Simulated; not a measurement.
Starting geometry of a relaxation of a model of amorphous hafnia (Hf$_{28}$O$_{55}$), as an ab initio quench left it, thermal displacements included (the thermostat lags, so the frame can be far hotter than the set 300 K). It is a model cell: composition and starting density were chosen by hand, and all elements were melted together. Formal charges leave 2 electrons over.

```
Hf28O55
1.0
   10.10928     0.00000     0.00000
    0.00000    10.10928     0.00000
    0.00000     0.00000    10.10928
Hf O
28 55
Cartesian
  8.62747   0.70143   9.55100
  2.99347   7.93825   7.61127
  3.45956   2.73200   0.61283
  1.49664   5.83986   2.17179
  0.76808   5.50528   5.65423
  1.64394   9.28801   0.21633
  5.88779   1.76228   3.03662
  0.94584   2.89161   7.57958
  3.79469   6.26631   4.83197
  1.93791   2.68679   3.56479
  4.14046   4.07737   7.97981
  4.61226   6.60312   0.21544
  6.63586   4.61853   6.10429
  6.52032   3.10991   9.79340
  9.76717   3.48926   0.81208
  7.50378   1.28188   6.37453
  6.37273   8.19638   7.15006
  1.65214   9.11949   4.03234
  4.17786   1.10008   5.98831
  6.99030   5.55201   2.62512
  9.43807   6.03175   8.87854
  5.45159   8.58863   3.42146
  8.70020   7.54650   4.67959
  7.37799   8.15542   0.77657
  4.76732   0.04976   9.22041
  8.95237   0.36766   2.73140
  0.10192   9.25568   7.18504
  8.72725   3.39540   4.06901
  8.84955   4.54377   2.47127
  2.95595   0.70714   0.40799
  6.53881   6.04569   0.72940
  4.61257   7.77965   6.24423
  5.22922   8.41879   1.49296
  1.54802   7.89285   1.59557
  2.34288   6.25616   6.32343
  7.89764   7.47275   2.74555
  7.48023   1.85811   8.29118
  2.98654   2.74853   6.71732
  6.84504   9.88043   9.87247
  3.39813   6.04037   1.51346
  0.06767   4.70173   7.46078
  6.87185   9.90875   2.53201
  1.55017   3.61740   1.67706
  9.08142   9.30221   0.97958
  8.21646   3.21797   6.03935
  0.26857   5.70408   0.46646
  2.29550   0.97271   4.76241
  6.35751   3.68771   3.61258
  0.59229   6.82745   3.91473
  5.57922   2.41582   5.88999
  1.17445   0.09610   2.40396
  7.00395   6.38310   6.85273
  8.16138   9.32099   6.90653
  0.06441   1.26834   7.00999
  9.71456   9.40795   4.38788
  6.90367   8.41327   4.85178
  0.51642   3.46609   4.95679
  5.59263   2.01733   1.13587
  7.70542   1.44480   4.20155
  4.73041   4.90394   6.04942
  2.43715   3.52212   9.14074
  3.81460   6.07497   8.48456
  4.94985   0.31895   4.15148
  8.26215   2.04177   1.01655
  4.83805   2.10555   8.83282
  0.22295   9.88888   9.10776
  3.49890   8.06718   4.03649
  3.74328   2.50778   2.68817
  1.78764   8.76622   6.21596
  9.70918   7.05093   6.42570
  8.14945   5.52158   4.60599
  5.74055   0.20212   7.03142
  5.43392   8.15803   8.85177
  5.51618   6.49146   3.65275
  8.33528   7.62198   9.13387
  4.82652   4.29300  10.10766
  3.38103  10.02411   7.82746
  8.32222   4.37649   9.50780
  9.93251   2.21455   2.86283
  0.02240   2.46374   9.29053
  1.12228   7.73818   8.73111
  2.48978   4.86945   3.89548
  6.19843   4.07147   7.97193
```

Method: PBE, scalar-relativistic without spin-orbit coupling (plane waves to 420 eV, PAW). Sampling: the zone centre alone; Fermi-Dirac width 0.02 eV; no spin polarisation. The cell may change its volume and shape.

Bonds are counted up to Hf-Hf 3.34 Å, Hf-O 2.66 Å, O-O 1.58 Å. Two cations that share two anions don't count as bonded, nor two that share one unless they lie closer than Hf-Hf 3.25 Å.

Problem. What does the relaxation do?

Solution. The energy falls by 90 meV/atom in 19 steps, and the largest force component goes from 3.08 to 0.022 eV/Å. The run converged. The volume changes by -0.8 %, to 1024.8 Å³ (the energy change holds a step of up to some meV/atom where a fresh plane-wave basis is taken at the new cell). Stress components of up to 0.0 GPa stay. Mean coordination at one set of cut-offs (metal atoms count anions alone where O, N, F or Cl are present): Hf 6.14 to 6.43, O 3.13 to 3.27. A later run seeded with moments lost them.

Problem. Which 12 atoms move most, and how (Å, apart from the cell's own change and a common shift)?

Solution. 
```json
[
 {"atom": "O58", "dx": "0.17", "dy": "0.50", "dz": "0.24"},
 {"atom": "O53", "dx": "0.07", "dy": "0.33", "dz": "0.36"},
 {"atom": "O50", "dx": "-0.07", "dy": "-0.29", "dz": "-0.30"},
 {"atom": "O52", "dx": "0.21", "dy": "0.12", "dz": "-0.34"},
 {"atom": "Hf19", "dx": "-0.34", "dy": "-0.22", "dz": "0.02"},
 {"atom": "O30", "dx": "0.35", "dy": "-0.03", "dz": "0.13"},
 {"atom": "O56", "dx": "0.02", "dy": "0.31", "dz": "0.20"},
 {"atom": "O71", "dx": "0.36", "dy": "-0.08", "dz": "0.04"},
 {"atom": "O48", "dx": "0.25", "dy": "0.14", "dz": "0.21"},
 {"atom": "Hf7", "dx": "-0.14", "dy": "0.09", "dz": "0.31"},
 {"atom": "O67", "dx": "-0.08", "dy": "-0.03", "dz": "-0.30"},
 {"atom": "O74", "dx": "0.16", "dy": "-0.08", "dz": "0.25"}
]
```
